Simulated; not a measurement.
Band structure of CeMnSi₂ (Cmcm, 8 atoms in the cell).

```
CeMnSi2
1.0
    2.02336    -8.75297     0.00000
    2.02336     8.75297     0.00000
    0.00000     0.00000     4.00851
Ce Mn Si
2 2 4
Direct
  0.10086   0.89914   0.25000
  0.89914   0.10086   0.75000
  0.24987   0.75013   0.75000
  0.75013   0.24987   0.25000
  0.32489   0.67511   0.25000
  0.67511   0.32489   0.75000
  0.53580   0.46420   0.75000
  0.46420   0.53580   0.25000
```
Moments meant for the start (each program seeds them in its own way; μB, in the order of the atoms Ce Ce Mn Mn Si Si Si Si): 1.0 1.0 4.0 4.0 0.0 0.0 0.0 0.0.

Level of theory: LDA (PW92), PAW files made with PBE (plane waves).

Settings: basis.ecutwfc = 420 eV; kpoints.mp_grid.grid = 5 5 5; kpoints.mp_grid.shift = 0.5 0.5 0.5; hamiltonian.xc = lda; hamiltonian.pseudopotentials = {kind: paw} (the program's default PAW files); magnetization.spin_polarized = true; scf.occupations.method = cold; scf.occupations.width = 0.136 eV; kpoints.band_path.npoints = 6.

The starting cell comes from a database of computed structures (which also holds hypothetical and non-ambient phases and stackings), without a prior relaxation at this level. Spin-orbit coupling is off. The magnetic order is the one reached from the typed start; others were not searched systematically. With U or open f shells several self-consistent states can exist. The f electrons are in the valence without U or exact exchange, which can misplace them near the Fermi level. Spin-orbit terms, which matter for f shells, are left out. The program warned that a starting moment was not kept.

These are the values that this program gave, and no reference: during the self-consistency run the energy also settled at a clearly lower value than that of the state reported here, so the levels and the moment below probably belong to a higher state, not the ground state.

Levels in eV from the Fermi level, bands 33 to 40 of the first spin channel:
```csv
point,33,34,35,36,37,38,39,40
Γ,-0.78,-0.62,-0.51,-0.44,0.06,0.14,0.21,0.24
X,-1.37,-1.36,-0.37,-0.36,-0.27,-0.08,0.33,0.35
S,-1.38,-1.21,-0.70,-0.38,-0.17,-0.05,0.34,0.35
R,-0.96,-0.96,-0.88,-0.88,0.19,0.19,0.35,0.35
A,-0.99,-0.99,-0.86,-0.86,0.18,0.18,0.35,0.35
Z,-1.43,-1.43,-0.39,-0.39,-0.29,-0.29,0.33,0.33
Y,-0.63,-0.44,-0.41,-0.22,-0.05,0.12,0.22,0.23
X1,-1.37,-1.36,-0.37,-0.36,-0.27,-0.08,0.33,0.35
A1,-0.99,-0.99,-0.86,-0.86,0.18,0.18,0.35,0.35
T,-1.34,-1.34,-1.31,-1.31,0.18,0.18,0.33,0.33
```

Bands cross the Fermi level along this path, so the cell is metallic at this level.

The net moment of the cell came out as 3.32 μB, with the two Mn moments parallel (1.78 μB each) and small opposite moments on Ce (-0.16 μB each).

Keys are those of the program.
